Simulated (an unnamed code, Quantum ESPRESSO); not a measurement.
One structure in several programs: Mg2Sn (Fm-3m, 3 atoms in the cell)

Self-consistent single point.

```
CELL_PARAMETERS angstrom
      0.00000     3.38068     3.38068
      3.38068     0.00000     3.38068
      3.38068     3.38068     0.00000
ATOMIC_POSITIONS crystal
  Mg 0.25000 0.25000 0.25000
  Mg 0.75000 0.75000 0.75000
  Sn 0.00000 0.00000 0.00000
```

Shared settings, as the unnamed code writes them: kpoints.mp_grid.grid = 9 9 9; magnetization.spin_orbit = true; scf.occupations.method = fermi_dirac; scf.occupations.width = 0.02 eV. Potentials and cutoffs stand in the table.

```tsv
code	model	pressure (GPa)	cutoff
Quantum ESPRESSO	PBE, spin-orbit coupling, PseudoDojo fully relativistic norm-conserving (PBE) pseudopotentials	1.07	85 Ry
unnamed code	PBE with spin-orbit coupling, default PAW files	1.00	default
```

The spread over the programs that give each value: pressure within 0.07 GPa.

The unnamed code's pressure is given at a fixed set of plane waves, as the other plane-wave codes print theirs.

The starting cell has typed, rounded lattice constants, without a prior relaxation at this level. Its lattice was rescaled by a random factor within 2.5 % of one.

Left out of this page: Elk (with a known weakness of the program); FLEUR and SIESTA (not drawn, or without a comparable value).

Keys are those of the unnamed code.
